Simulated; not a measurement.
**A computed series for As: alloy series**

The parent structure is As in the A7 type structure (space group R-3m, No. 166; a = 3.761 Å, c = 10.734 Å (hexagonal axes); layered).

The other end (x = 1) is Sb (space group R-3m, No. 166; layered): 30.67 Å³/atom, gap zero.

Sb replaces a fraction x of As; each row is one arrangement (x, atoms in the cell, starting space group or random), fully relaxed.

Calculations: plane-wave PAW DFT at the r2SCAN+rVV10 level (unnamed code 500 eV), spin-orbit coupling left out.

Notes on the quantities. deviation of the volume from the linear: Vegard-type) interpolation.

```tsv
variant	shortest interatomic distance	deviation of the volume from the linear
base	251.7 pm	–
x(Sb) = 0.375, 8 atoms, Pm	252.8 pm	-0.9 %
x(Sb) = 0.5, 8 atoms, Pm	258.0 pm	+0.8 %
x(Sb) = 0.625, 8 atoms, Pm	259.6 pm	+1.4 %
```

Each cell is one ordered arrangement of few atoms, which overstates ordering effects compared with a random alloy. Spin-orbit coupling, missing from the scalar runs, can matter with Sb. Whether these cells are dynamically stable was not tested. All final runs are without spin polarisation. A zero or small gap of Sb3As5, SbAs and Sb5As3 can be the functional's error rather than a property of the material.
